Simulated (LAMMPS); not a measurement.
Melts of Cu (fcc) cooled to 300 K at several rates.

Method: classical MD, pair style eam/alloy, file Cu_mishin1.eam.alloy (LAMMPS).

```csv
cooling rate (K/s),energy above the crystal,state,density,coordination number,rough cost
1e+12,0.012 eV/atom,crystallised,8.78 g/cm³ (one sample),12.0 (counted to 3.10 Å),30 core-minutes
3e+12,0.021 eV/atom,crystallised,8.76 g/cm³ (one sample),12.1 (counted to 3.14 Å),23 core-minutes
1e+13,0.070 eV/atom,only partly crystallised,8.60 g/cm³ (one sample),12.4 (counted to 3.22 Å),13 core-minutes
```

Costs are rough and include melting and analysis.

Caution: the cell keeps the atom count and shape of the starting crystal, which eases freezing.
